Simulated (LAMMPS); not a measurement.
Consider a symmetric tilt boundary about [001] in Al (fcc), boundary plane (11 3 0) of one grain on (11 -3 0) of the other (0 K).

Computed with classical force field (static), pair style eam/alloy, file AlCu.eam.alloy; code LAMMPS.

Starting crystal:

```cif
data_Al4
_chemical_formula_sum 'Al4'
_space_group_name_H-M_alt 'Fm-3m'
_space_group_IT_number 225
_space_group_name_Hall '-F 4 2 3'
_cell_length_a 4.04976
_cell_length_b 4.04976
_cell_length_c 4.04976
_cell_angle_alpha 90.000
_cell_angle_beta 90.000
_cell_angle_gamma 90.000
loop_
_atom_site_label
_atom_site_type_symbol
_atom_site_symmetry_multiplicity
_atom_site_Wyckoff_symbol
_atom_site_fract_x
_atom_site_fract_y
_atom_site_fract_z
_atom_site_occupancy
Al1 Al 4 a 0.00000 0.00000 0.00000 1
```

### Question
Predict the boundary energy (lowest found), the largest excess energy of an atom, the disorientation (full cubic symmetry).

### Answer
boundary energy (lowest found): 0.455 J/m²; largest excess energy of an atom: 0.17 eV; disorientation (full cubic symmetry): 30.51 °.
